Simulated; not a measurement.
**By hand: formation energy of Cu3Au (Cu3Au type, Pm-3m) from the elements**

Consider the formation energy of Cu3Au (Cu3Au type, Pm-3m) from the elements. Reaction: Au (fcc) + 3 Cu (fcc) → Cu3Au (Cu3Au type). The sign is products less reactants. The value is per atom of the solid.

Cu3Au (Cu3Au type, Pm-3m), 4 atoms in the cell; spin state with PBE: run without spin. Conventional cell: a = b = c = 3.781 Å, α = β = γ = 90.00°.

Setting: static, neutral cells (PAW) whose structures rest at the PBE level. The program runs with its default PAW set. Other levels take these structures. The lattices are those relaxed with PBE, so at other levels the solids can be strained, which adds to the spread. The runs are scalar-relativistic, without spin-orbit coupling.

Total energies of the cells in eV, at zero smearing width. They compare only within one column; the weights balance every element.

| cell | atoms | weight | r2SCAN+D4 | RPBE |
|---|---|---|---|---|
| Cu3Au (Cu3Au type) | 4 | +1 | -33058.11879 | -33054.72837 |
| Au (fcc) | 1 | −1 | -13163.72330 | -13163.47448 |
| Cu (fcc) | 1 | −3 | -6631.41888 | -6630.36091 |

r2SCAN+D4: (-33058.11879) − (-13163.72330) − 3 × (-6631.41888) = -0.139 eV; dividing by 4 atoms gives -0.03 eV/atom.

RPBE: (-33054.72837) − (-13163.47448) − 3 × (-6630.36091) = -0.171 eV; dividing by 4 atoms gives -0.04 eV/atom.

What follows from the r2SCAN+D4 value: A formula unit of Cu3Au has 4 atoms, so it forms with -0.0347 × 4 = -0.139 eV, or -13.4 kJ/mol at 96.485 kJ/mol per eV.
